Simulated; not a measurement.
Band offset of MgS/KF (001) on MgS by the potential line-up, from a (001) superlattice of 6 layers of MgS and 6 of KF (both in the rock salt type), in-plane lattice that of MgS; the cell holds Mg6S6K6F6. Offsets are the edge of KF less that of MgS.

Values marked by level come from PBE (plane waves to 420 eV, PAW); HSE06 (plane waves to 420 eV, PAW). Geometries and values that name no level are of the first. Scalar-relativistic, without spin–orbit coupling; PBE gaps are too small against experiment. Its k-point mesh 7×7×1, Fermi–Dirac width 0.01 eV. HSE06 ran on meshes of its own (5×5×4); its edges and gaps are taken over the mesh and over extra points off it, mostly where PBE has its edges.

```tsv
quantity (eV)	MgS	KF
valence edge over the bulk's mean potential (HSE06)	2.765	-2.897
conduction edge over the same (HSE06)	6.533	5.300
```

In the superlattice the mean electrostatic potential energy in KF lies +1.172 eV against that in MgS (PBE).

Task: Work out the offsets.

Result: Valence: -2.897 − (2.765) + (+1.172) = -4.49 eV. Conduction: 5.300 − (6.533) + (+1.172) = -0.06 eV.
